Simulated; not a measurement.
Start from PbSe in the rock salt structure (space group Fm-3m, No. 225; a = 6.102 Å). Axes: x, y, z lie along the cube axes.

Method: PBEsol/PAW, scalar-relativistic without spin-orbit coupling.

Strains are applied to the cell and any free atomic positions relax.

One change was made to it. Results:

The shortest interatomic distance stays 305.1 pm; the band gap increases by 0.056 eV, from 0.17 eV to 0.22 eV; the energy goes up by 4.5 meV/atom.

Task: Name the change that was made.
(A) uniaxial strain ε_zz = +3.00 %
(B) uniaxial strain ε_zz = +2.50 %
(C) uniaxial strain ε_zz = +2.00 %

Result: C, uniaxial strain ε_zz = +2.00 %. For comparison, the energy relative to the base in the other runs: uniaxial strain ε_zz = +3.00 % gives +9.7 meV/atom; uniaxial strain ε_zz = +2.50 % gives +6.9 meV/atom.

With Pb present, leaving out spin-orbit coupling can change the band edges. No phonon test of stability was made. A zero or small gap of PbSe can be the functional's error rather than a property of the material.
